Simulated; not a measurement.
MgSe (P6₃mc, No. 186, 4 atoms in the cell; start mp-1018040; a measured phase of this formula has another space group) was calculated with PBE0 (PAW).

Settings: plane-wave cutoff 460 eV, 9×9×4 k mesh (along the axes of the cell as run), Fermi–Dirac smearing 0.01 eV, scalar-relativistic PAW data made under PBE.

Cell (relaxed with PBEsol):

```
CELL_PARAMETERS angstrom
      4.21934     0.00000     0.00000
     -2.10967     3.65406     0.00000
      0.00000     0.00000     6.78460
ATOMIC_POSITIONS crystal
  Mg 0.66667 0.33333 0.49766
  Mg 0.33333 0.66667 0.99766
  Se 0.66667 0.33333 0.87734
  Se 0.33333 0.66667 0.37734
```

**Question.** What does this level give for the band gap?

**Answer.** 
* **band gap**: 4.29 eV (on the SCF k mesh)

Note: cell and atoms aren't relaxed at this level (pressure 0.4 GPa).

Spin–orbit coupling is not included.

Static lattice: no zero-point or thermal effects.

Cost on a shared machine: around 3 core-minutes (rough).

A start named mp-… is a Materials Project structure, which need not be a measured phase.

The program is a first-principles code.
